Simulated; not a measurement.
# Ba₃N (P6₃/mcm, No. 193, 8 atoms in the cell; start mp-10736)

Calculation: r²SCAN (PAW).

Run with plane-wave cutoff 560 eV, 12×12×8 k mesh (along the axes of the cell as run), Fermi–Dirac smearing 0.05 eV, scalar-relativistic PAW data made under PBE.

Cell (relaxed at this level):

```xyz
8
Lattice="7.7720 0.0000 0.0000 -3.8860 6.7308 0.0000 0.0000 0.0000 7.0346" Properties=species:S:1:pos:R:3 pbc="T T T"
Ba    -2.8475     4.9321     5.2760
Ba    -1.0385     1.7987     1.7587
Ba     2.0769     0.0000     1.7587
Ba     5.6951     0.0000     5.2760
Ba     1.0385     1.7987     5.2760
Ba     2.8475     4.9321     1.7587
N      0.0000     0.0000     3.5173
N      0.0000     0.0000     0.0000
```

| Quantity | Value |
|---|---|
| band gap | zero (no gap) |

Note: the relaxation could not lower the start's symmetry, so the cell can be a saddle point above a distorted one; the cell is built of chains of face-sharing NBa₆ octahedra along c, and the level has no dispersion term, which can affect the spacing between the chains.

Spin–orbit coupling is not included; it can open a gap where bands touch, and shift volumes and moduli.

A start named mp-… is a Materials Project structure, which need not be a measured phase.
